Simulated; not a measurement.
Electronic density of states of amorphous Si24O48Co, density 2.19 g/cm³, on a 2×2×2 Γ-centred mesh with a Gaussian width of 0.1 eV; energies count from the Fermi level, whose place inside the gap is arbitrary. Cell and mesh are small, so fine structure isn't converged. Method: PBE, scalar-relativistic without spin-orbit coupling (plane waves to 420 eV, PAW). Sampling: a 2×2×2 Γ-centred mesh; Fermi-Dirac width 0.01 eV; collinear spin, started from moments on atoms; no Hubbard U, moments started parallel, and no other order was tried (at the end a net moment of 3.0 μB). In the spin-polarised cell the level spacing at the Fermi energy can part levels of unlike spin. At PBE the levels at both edges of the gap are localised (band-tail or defect states), and the nearest spread-out levels lie 5.4 eV apart at the zone centre.

A CHGNet melt-quench gave the starting glass, which DFT then relaxed. O atoms were pushed apart under 1.9 Å during the dynamics, to hinder bonds among them. The hot cell started wider than the set density and was brought back towards it in steps. It is the lowest in DFT energy of 2 quenches. It is a model cell: composition and starting density were chosen by hand, and all elements were melted together. No dispersion term was used. Its density started from a set value of 2.27 and ended at 2.19 g/cm³. The simulated quench (nominally 480 K/ps over its main leg) is rapid and tends to freeze in more defects than a deposited or slowly cooled glass has. One small periodic cell is one sample of the glass; other quenches scatter about these values. Volume and shape were free in the relaxation.

(E - EF (eV), states/(eV atom)): (-12.00, 0.18); (-11.90, 0.19); (-11.80, 0.20); (-11.70, 0.18); (-11.60, 0.22); (-11.50, 0.27); (-11.40, 0.24); (-11.30, 0.20); (-11.20, 0.18); (-11.10, 0.15); (-11.00, 0.18); (-10.90, 0.21); (-10.80, 0.18); (-10.70, 0.16); (-10.60, 0.17); (-10.50, 0.14); (-10.40, 0.12); (-10.30, 0.17); (-10.20, 0.25); (-10.10, 0.22); (-10.00, 0.18); (-9.90, 0.19); (-9.80, 0.21); (-9.70, 0.22); (-9.60, 0.24); (-9.50, 0.29); (-9.40, 0.38); (-9.30, 0.44); (-9.20, 0.45); (-9.10, 0.54); (-9.00, 0.65); (-8.90, 0.66); (-8.80, 0.66); (-8.70, 0.69); (-8.60, 0.65); (-8.50, 0.53); (-8.40, 0.38); (-8.30, 0.29); (-8.20, 0.28); (-8.10, 0.18); (-8.00, 0.13); (-7.90, 0.10); (-7.80, 0.03); (-7.70, 0.03); (-7.60, 0.21); (-7.50, 0.40); (-7.40, 0.21); (-7.30, 0.18); (-7.20, 0.28); (-7.10, 0.29); (-7.00, 0.29); (-6.90, 0.45); (-6.80, 0.55); (-6.70, 0.57); (-6.60, 0.62); (-6.50, 0.61); (-6.40, 0.60); (-6.30, 0.70); (-6.20, 0.77); (-6.10, 0.80); (-6.00, 0.81); (-5.90, 0.75); (-5.80, 0.74); (-5.70, 0.86); (-5.60, 0.88); (-5.50, 0.87); (-5.40, 0.93); (-5.30, 0.92); (-5.20, 0.89); (-5.10, 0.94); (-5.00, 0.95); (-4.90, 0.92); (-4.80, 0.91); (-4.70, 0.97); (-4.60, 0.86); (-4.50, 0.67); (-4.40, 0.67); (-4.30, 0.77); (-4.20, 0.81); (-4.10, 0.75); (-4.00, 0.61); (-3.90, 0.42); (-3.80, 0.22); (-3.70, 0.15); (-3.60, 0.12); (-3.50, 0.06); (-3.40, 0.01); (-3.30, 0.00); (-3.20, 0.00); (-3.10, 0.00); (-3.00, 0.00); (-2.90, 0.00); (-2.80, 0.00); (-2.70, 0.00); (-2.60, 0.00); (-2.50, 0.00); (-2.40, 0.00); (-2.30, 0.02); (-2.20, 0.08); (-2.10, 0.09); (-2.00, 0.07); (-1.90, 0.02); (-1.80, 0.00); (-1.70, 0.01); (-1.60, 0.06); (-1.50, 0.13); (-1.40, 0.17); (-1.30, 0.13); (-1.20, 0.05); (-1.10, 0.00); (-1.00, 0.00); (-0.90, 0.00); (-0.80, 0.00); (-0.70, 0.01); (-0.60, 0.07); (-0.50, 0.12); (-0.40, 0.12); (-0.30, 0.08); (-0.20, 0.02); (-0.10, 0.00); (0.00, 0.00); (0.10, 0.00); (0.20, 0.01); (0.30, 0.06); (0.40, 0.06); (0.50, 0.01); (0.60, 0.02); (0.70, 0.08); (0.80, 0.11); (0.90, 0.05); (1.00, 0.01); (1.10, 0.00); (1.20, 0.00); (1.30, 0.00); (1.40, 0.00); (1.50, 0.00); (1.60, 0.01); (1.70, 0.01); (1.80, 0.02); (1.90, 0.02); (2.00, 0.04); (2.10, 0.05); (2.20, 0.06); (2.30, 0.07); (2.40, 0.05); (2.50, 0.06); (2.60, 0.06); (2.70, 0.07); (2.80, 0.07); (2.90, 0.08); (3.00, 0.12); (3.10, 0.12); (3.20, 0.11); (3.30, 0.11); (3.40, 0.12); (3.50, 0.15); (3.60, 0.15); (3.70, 0.17); (3.80, 0.18); (3.90, 0.20); (4.00, 0.22); (4.10, 0.25); (4.20, 0.32); (4.30, 0.31); (4.40, 0.27); (4.50, 0.28); (4.60, 0.34); (4.70, 0.38); (4.80, 0.45); (4.90, 0.46); (5.00, 0.49); (5.10, 0.50); (5.20, 0.48); (5.30, 0.53); (5.40, 0.60)

The level spacing at the Fermi energy on this mesh is 0.65 eV; the broadening fills part of it in the curve.
